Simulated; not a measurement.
## Exchange in CoPt (P4/mmm, 2 atoms a cell, 13.4 Å³ an atom, -7 GPa at this level)

Method: PBEsol (plane waves, PAW).

Cell vectors (Å): (2.678, 0.000, 0.000); (0.000, 2.678, 0.000); (0.000, 0.000, 3.725).

Couplings at constrained moments on a 14×14×10 mesh. Fermi-Dirac width 0.1 eV. Tables hold the largest couplings alone.

J is given for unit vectors with both (i,j) and (j,i) in the sum; positive is ferromagnetic.

Imposed reference state: ferromagnetic, moments Co1 1.91, Pt2 0.41 μB.

| site | partner | distance (Å) | neighbours | J (meV) |
|---|---|---|---|---|
| Co1 | Pt2 | 2.66 | 8 | 9.33 |
| Co1 | Co1 | 2.68 | 4 | 15.5 |
| Pt2 | Pt2 | 2.68 | 4 | 2.11 |
| Co1 | Co1 | 3.73 | 2 | -4.16 |
| Pt2 | Pt2 | 3.73 | 2 | -0.39 |
| Co1 | Co1 | 3.79 | 4 | -3.58 |
| Co1 | Co1 | 4.59 | 8 | 3.67 |
| Co1 | Pt2 | 4.63 | 16 | 1.51 |
| Co1 | Co1 | 5.31 | 8 | -5.50 |
| Co1 | Co1 | 5.36 | 4 | -0.47 |
| Pt2 | Pt2 | 5.36 | 4 | -1.07 |
| Co1 | Co1 | 7.45 | 2 | 0.65 |
| Co1 | Pt2 | 7.97 | 8 | -0.41 |
| Co1 | Co1 | 8.03 | 4 | -0.64 |

**Question.** What follows for the magnetic order?

**Answer.** The imposed order is stable against small rotations, though it was not shown to be the lowest; its couplings give 650 K (Tyablikov) and 880 K (mean field) for classical moments.
